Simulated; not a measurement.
Band offset of GaP/InP (001) on GaP by the potential line-up, from a (001) superlattice of 10 double layers of GaP and 6 of InP (both in the zinc blende type), in-plane lattice that of GaP; the cell holds Ga10P16In6. Offsets are the edge of InP less that of GaP.

Methods: PBE (plane waves to 420 eV, PAW); r2SCAN (plane waves to 500 eV, PAW); HSE06 (plane waves to 420 eV, PAW). Geometries and values that name no level are of the first. No spin–orbit coupling; PBE gaps are too small against experiment. Its k-point mesh 6×6×1, Fermi–Dirac width 0.01 eV. HSE06 ran on meshes of its own (5×5×4, 5×5×3); its edges and gaps are taken over the mesh and over extra points off it, mostly where PBE has its edges.

```json
[
 {"quantity (eV)": "valence edge over the bulk's mean potential (HSE06)", "GaP": "2.932", "InP": "3.890"},
 {"quantity (eV)": "conduction edge over the same (HSE06)", "GaP": "5.257", "InP": "5.105"}
]
```

In the superlattice the mean electrostatic potential energy in InP lies -0.517 eV against that in GaP (PBE).

Q: Work out the offsets and the type of alignment.

A: Valence: 3.890 − (2.932) + (-0.517) = +0.44 eV. Conduction: 5.105 − (5.257) + (-0.517) = -0.67 eV. The junction is type I (straddling).
